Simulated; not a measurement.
**CsSnBr3: response to strain**

The reference is CsSnBr₃ in the cubic perovskite structure (space group Pm-3m, No. 221; a = 5.896 Å). Axes: x, y, z lie along the cube axes.

Strains are applied to the cell and any free atomic positions relax; under biaxial strain the out-of-plane vector relaxes too; under stress the whole cell relaxes.

Computed with DFT with PBE, PAW potentials and a 420 eV plane-wave cutoff, no spin-orbit coupling.

Notes on the quantities. energy relative to the base: free energy F.

| change | energy relative to the base | gap character | volume per atom | band gap |
|---|---|---|---|---|
| base | 0 meV/atom | – | 41.00 Å³ | 0.65 eV |
| biaxial strain −3.18 %, plane normal [110], relaxed out of plane | ___ | direct at T | 39.56 Å³ | 0.31 eV |
| biaxial strain +1.87 %, plane normal [110], relaxed out of plane | +2.7 meV/atom | direct at T | 41.84 Å³ | 0.68 eV |
| isotropic strain −4.54 % | +54 meV/atom | – | 35.67 Å³ | zero |
| uniaxial strain ε_xx = −1.06 % | +0.7 meV/atom | direct at A | 40.57 Å³ | 0.57 eV |
| uniaxial strain ε_xx = +3.76 % | +6.7 meV/atom | direct at A | 42.54 Å³ | 0.68 eV |
| tensor shear ε_xz = +1.52 % | +0.6 meV/atom | direct at T | 40.99 Å³ | 0.61 eV |
| uniaxial stress, 2 GPa compression along x | ___ | direct at A | 39.88 Å³ | 0.38 eV |
| tensor shear ε_yz = +3.89 % | +4.0 meV/atom | direct at T | 40.94 Å³ | 0.55 eV |

Problem. What belongs in the blanks?

Solution. 
- biaxial strain −3.18 %, plane normal [110], relaxed out of plane, energy relative to the base: +9.1 meV/atom
- uniaxial stress, 2 GPa compression along x, energy relative to the base: +9.3 meV/atom

The mesh was chosen for an insulator and is coarse for the gapless case. Beyond what the load breaks, stability against distortions was not tested. The final runs are not spin-polarised. Many cubic perovskites are stable only at high temperature; tilts and polar distortions were not tested. The zero or small gap of CsSnBr3 under isotropic strain −4.54 % can change with the level of theory. k-point labels follow each cell's own Brillouin zone.
